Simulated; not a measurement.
Al (fcc), Σ13 (510) [001] symmetric tilt. One Mg atom replaces one Al atom in a bicrystal of 42 atoms (one solute to 42 Å² of one boundary, a high coverage); atoms relaxed, cell held. Energies count from the site farthest from both boundaries, which lies only 4.4 Å away; negative means that the solute is drawn to the site. The cell is neutral. k-points: Γ-centred 3×8×2 mesh; occupations: Fermi-Dirac, 0.10 eV; spin polarisation not allowed. No spin-orbit coupling.

Sites tried, by distance from the nearest boundary plane (Å): 0.16, 0.41, 0.70, 1.55.

Problem. Does Mg segregate by PBE run with an electronic-structure code, and with what energy at each site?

Solution. 0.16 Å: -0.05 eV; 0.41 Å: -0.08 eV; 0.70 Å: 0.01 eV; 1.55 Å: 0.04 eV. The most favoured site tried binds it by 0.08 eV.
